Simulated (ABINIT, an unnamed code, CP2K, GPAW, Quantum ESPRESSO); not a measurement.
## Ge (Fd-3m, 2 atoms in the cell) computed with different codes at matched settings

Self-consistent single point.

```yaml
crystal:
  lattice:
    - [0.00000, 2.85107, 2.85107]
    - [2.85107, 0.00000, 2.85107]
    - [2.85107, 2.85107, 0.00000]
  atoms:
    - { symbol: Ge, position: [0.00000, 0.00000, 0.00000] }
    - { symbol: Ge, position: [0.25000, 0.25000, 0.25000] }
```

All programs got the same cell, k-point mesh and kind of occupations (in the unnamed code's words: kpoints.mp_grid.grid = 5 5 5; scf.occupations.method = fermi_dirac; scf.occupations.width = 0.0007 Ry); potentials, basis and cutoffs are each program's usual ones.

| code | model | pressure (GPa) | k-points | cutoff |
|---|---|---|---|---|
| GPAW | PBE, GPAW PAW datasets PBE (gpaw-data 1.0.1) | 2.50 | 10 | 550 eV |
| CP2K | PBE, GPW, DZVP-MOLOPT-SR-GTH basis, GTH-PBE potentials (GTH_POTENTIALS) | 3.01 | 63 | grid 400 Ry |
| ABINIT | PBE, norm-conserving pseudopotentials (PseudoDojo nc-sr-05 PBE standard) | 2.34 | 10 | 39 Ha |
| Quantum ESPRESSO | PBE, PSlibrary PAW (PBE) pseudopotentials | 2.61 | 10 | 30 Ry |
| unnamed code | PBE, default PAW files | 2.22 | 10 | 30.9 Ry |

The spread over the programs that give each value: pressure within 0.79 GPa.

The starting cell has typed, rounded lattice constants, without a prior relaxation at this level. Its lattice was rescaled by a random factor within 2.5 % of one.

Problem. Why do the programs differ, and what cannot be compared?

Solution. Differences of this kind can come from the potentials, where these differ, and from what each basis and cutoff leave unconverged. The valence holds different numbers of electrons (GPAW 8, CP2K 8, ABINIT 28, Quantum ESPRESSO 8, the unnamed code 28). The zero of total energies and Fermi levels follows the potentials and each program's conventions, so they are not compared here. CP2K uses small atom-centred bases, whose incompleteness enters pressures, forces and empty levels differently from a plane-wave cutoff. The unnamed code's pressure is given at a fixed set of plane waves, as the other plane-wave codes print theirs. The unnamed code's smearing width was typed in Ry to four decimals, so it matches the others to a few per cent. The programs reduce the same mesh by symmetry to different extents, which changes the work and not the result.

Left out of this page: PySCF, Elk and FLEUR (not drawn, or without a comparable value); SIESTA (unsound by tests on forces, stress, charge or solver warnings).

Keys are those of the unnamed code.
